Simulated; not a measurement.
The slab is beta-cristobalite SiO2(111) with single silanols, 2x2 cell, lowest Si atoms H-capped and held; cell 10.3 x 10.3 Å at 60°; in-plane lattice constant set by hand; about 7 Å thick over the host's atoms, 24 atoms held. Level of theory: PBE-D3(BJ) (plane waves to 420 eV, PAW). k mesh 1 x 1 x 1. The slab states were run without spin polarisation. Slab thickness, cell and mesh are as stated and are not converged limits. No zero-point or entropy terms are included. Each state was relaxed from one prepared geometry.

End state of this step: SiCl4 exchanges a ligand with a surface O-H group and HCl forms. Atoms near the product:

```csv
atom,x (Å),y (Å),z (Å)
Si(8),5.106,0.057,7.619
O(34),6.566,0.749,7.486
O(48),10.008,-0.325,9.209
H(49),9.188,-0.044,9.663
H(51),6.353,0.163,10.233
O(54),5.005,-0.264,9.236
H(55),4.292,-0.833,9.575
Si(a0),7.371,4.838,10.617
Cl(a1),7.399,0.580,10.938
Cl(a2),8.732,4.143,11.943
Cl(a3),5.483,4.381,11.259
Cl(a4),7.505,6.889,10.502
```

### Question
What energy does it take to move HCl into the gas, one a cell, with the surface relaxed behind it, and what are its closest contacts before it leaves?

### Answer
0.54 eV. Its closest contacts to the rest of the cell: H(51)...O(54) 1.73 Å, Cl(a1)...H(49) 2.28 Å, H(51)...H(55) 2.38 Å.

The cristobalite slab is an idealised model of a hydroxylated silica surface, not a relaxed bulk phase.
